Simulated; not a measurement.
A structure of Pt 3C slid on a slip plane off equilibrium:

```yaml
crystal:
  lattice:
    - [2.80734, 0.00000, 0.00000]
    - [-1.40367, 2.43123, 0.00000]
    - [0.00000, 1.29666, 20.62966]
  atoms:
    - { symbol: Pt, position: [0.00000, 0.00000, 0.00000] }
    - { symbol: Pt, position: [0.30370, 0.60741, 0.11111] }
    - { symbol: Pt, position: [0.60741, 0.21482, 0.22222] }
    - { symbol: Pt, position: [0.91111, 0.82222, 0.33333] }
    - { symbol: Pt, position: [0.21481, 0.42963, 0.44444] }
    - { symbol: Pt, position: [0.51852, 0.03704, 0.55556] }
    - { symbol: Pt, position: [0.82222, 0.64444, 0.66667] }
    - { symbol: Pt, position: [0.12593, 0.25185, 0.77778] }
    - { symbol: Pt, position: [0.42963, 0.85926, 0.88889] }
```

Computed with PBE (plane waves to 420 eV, PAW). No spin–orbit coupling. Its k-point mesh 21×21×3, Fermi–Dirac width 0.05 eV.

### Question
What forces act on the atoms (eV/Å, in the order given)?

### Answer
| atom | Fx | Fy | Fz |
|---|---|---|---|
| Pt1 | 0.000 | -0.020 | 0.278 |
| Pt2 | 0.000 | 0.046 | 0.170 |
| Pt3 | 0.000 | -0.003 | -0.025 |
| Pt4 | 0.000 | 0.001 | -0.015 |
| Pt5 | 0.000 | 0.000 | 0.000 |
| Pt6 | 0.000 | -0.001 | 0.015 |
| Pt7 | 0.000 | 0.003 | 0.025 |
| Pt8 | 0.000 | -0.046 | -0.170 |
| Pt9 | 0.000 | 0.020 | -0.278 |
